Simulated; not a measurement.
Start of a relaxation of wurtzite BN, (11-20) cell, strained to BeO (BN held in this type, which need not be the stable form; held in plane at the lattice of BeO):

```xyz
8
Lattice="4.6970 0.0000 0.0000 0.0000 4.4045 0.0000 0.0000 0.0000 2.4731" Properties=species:S:1:pos:R:3 pbc="T T T"
B      0.0000     0.0000     0.0000
N      0.0000     1.6561     0.0000
B      3.1313     2.2023     0.0000
N      3.1313     3.8584     0.0000
B      2.3485     0.0000     1.2366
N      2.3485     1.6561     1.2366
B      0.7828     2.2023     1.2366
N      0.7828     3.8584     1.2366
```

Calculation: PBE (plane waves to 420 eV, PAW). Scalar-relativistic, without spin–orbit coupling. Its k-point mesh 7×7×12, Fermi–Dirac width 0.01 eV.

Held fixed: cell quantities a, b, angles; free forces relaxed under 0.01 eV/Å.

Task: What does it relax into, and how much energy is released?

Result: The energy falls by 0.087 eV, and the end has space group Cmc2_1, which the start had and the run cannot lower.

```xyz
8
Lattice="4.6970 0.0000 0.0000 0.0000 4.4045 0.0000 0.0000 0.0000 2.5329" Properties=species:S:1:pos:R:3 pbc="T T T"
B      0.0112     0.0003     0.0000
N     -0.0048     1.6558     0.0000
B      3.1201     2.2026     0.0000
N      3.1361     3.8581     0.0000
B      2.3597     0.0003     1.2665
N      2.3437     1.6558     1.2665
B      0.7716     2.2026     1.2665
N      0.7876     3.8581     1.2665
```
